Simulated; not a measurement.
A structure of Cu(In,Ga)Te2 alloy cell Cu4GaIn3Te8 (chalcopyrite start) off equilibrium:

```yaml
crystal:
  lattice:
    - [6.24755, 0.00000, 0.00000]
    - [0.00000, 6.24755, 0.00000]
    - [0.00000, 0.00000, 12.51038]
  atoms:
    - { symbol: Cu, position: [0.00000, 0.00000, 0.00000] }
    - { symbol: Cu, position: [0.50000, 0.50000, 0.50000] }
    - { symbol: Cu, position: [0.00000, 0.50000, 0.25409] }
    - { symbol: Cu, position: [0.50000, 0.00000, 0.74591] }
    - { symbol: Ga, position: [0.00000, 0.00000, 0.50000] }
    - { symbol: In, position: [0.50000, 0.50000, 0.00000] }
    - { symbol: In, position: [0.50000, 0.00000, 0.25395] }
    - { symbol: In, position: [0.00000, 0.50000, 0.74605] }
    - { symbol: Te, position: [0.27539, 0.23750, 0.61686] }
    - { symbol: Te, position: [0.78798, 0.74942, 0.12692] }
    - { symbol: Te, position: [0.74942, 0.21202, 0.87308] }
    - { symbol: Te, position: [0.23750, 0.72461, 0.38314] }
    - { symbol: Te, position: [0.21202, 0.25058, 0.12692] }
    - { symbol: Te, position: [0.72461, 0.76250, 0.61686] }
    - { symbol: Te, position: [0.76250, 0.27539, 0.38314] }
    - { symbol: Te, position: [0.25058, 0.78798, 0.87308] }
```

Computed with PBE (plane waves to 420 eV, PAW). No spin–orbit coupling. Its k-point mesh 4×4×2, Fermi–Dirac width 0.01 eV.

Question: What forces act on the atoms (eV/Å, in the order given), and what is the pressure?

Answer: 
| atom | Fx | Fy | Fz |
|---|---|---|---|
| Cu1 | 0.000 | 0.000 | 0.000 |
| Cu2 | 0.000 | 0.000 | 0.000 |
| Cu3 | 0.000 | 0.000 | 0.059 |
| Cu4 | 0.000 | 0.000 | -0.059 |
| Ga5 | 0.000 | 0.000 | 0.000 |
| In6 | 0.000 | 0.000 | 0.000 |
| In7 | 0.000 | 0.000 | 0.042 |
| In8 | 0.000 | 0.000 | -0.042 |
| Te9 | -0.035 | 0.077 | 0.119 |
| Te10 | -0.136 | -0.034 | 0.025 |
| Te11 | -0.034 | 0.136 | -0.025 |
| Te12 | 0.077 | 0.035 | -0.119 |
| Te13 | 0.136 | 0.034 | 0.025 |
| Te14 | 0.035 | -0.077 | 0.119 |
| Te15 | -0.077 | -0.035 | -0.119 |
| Te16 | 0.034 | -0.136 | -0.025 |

Pressure: 0.01 GPa.
